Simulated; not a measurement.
Band structure of CdSiP₂ (I-42d, 8 atoms in the cell).

```
CdSiP2
1.0
   -2.72093     2.72093     5.36212
    2.72093    -2.72093     5.36212
    2.72093     2.72093    -5.36212
Cd Si P
2 2 4
Direct
  0.75000   0.25000   0.50000
  0.00000   0.00000   0.00000
  0.25000   0.75000   0.50000
  0.50000   0.50000   0.00000
  0.13240   0.12500   0.50740
  0.61760   0.62500   0.49260
  0.37500   0.86760   0.99260
  0.87500   0.38240   0.00740
```

Level of theory: PBE (plane waves, PAW).

Settings: basis.ecutwfc = 30.9 Ry; kpoints.mp_grid.grid = 6 6 6; hamiltonian.xc = pbe; hamiltonian.pseudopotentials = {kind: paw} (the program's default PAW files); scf.occupations.method = gaussian; scf.occupations.width = 0.02 Ry; kpoints.band_path.npoints = 8.

The starting cell was generated: these elements placed on a structure prototype, without a prior relaxation; it need not be a known phase or ordering of this composition.

Q: Predict the gap along the standard path and the places of the band edges.

A: The gap along the path is 1.15 eV, from Γ to a point between Z and S1; the smallest direct gap on it is 1.18 eV.

Levels in eV from the top of the valence band on the path, bands 31 to 38:
```tsv
point	31	32	33	34	35	36	37	38
Γ	-2.65	-0.12	-0.12	0.00	1.18	1.86	1.94	2.94
X	-1.17	-1.17	-0.63	-0.63	1.55	1.55	3.06	3.06
Y	-1.27	-1.27	-1.01	-1.01	1.86	1.86	3.22	3.22
S	-2.44	-2.17	-1.14	-0.74	1.38	2.48	2.58	2.83
Z	-1.96	-1.96	-1.28	-1.28	1.28	1.28	1.43	1.43
S1	-2.44	-2.17	-1.14	-0.74	1.38	2.48	2.58	2.83
N	-2.46	-1.90	-1.75	-0.89	2.37	2.49	2.52	3.86
P	-1.16	-1.16	-1.00	-1.00	2.17	2.17	2.95	2.95
Y1	-1.27	-1.27	-1.01	-1.01	1.86	1.86	3.22	3.22
```

Keys are those of the program.
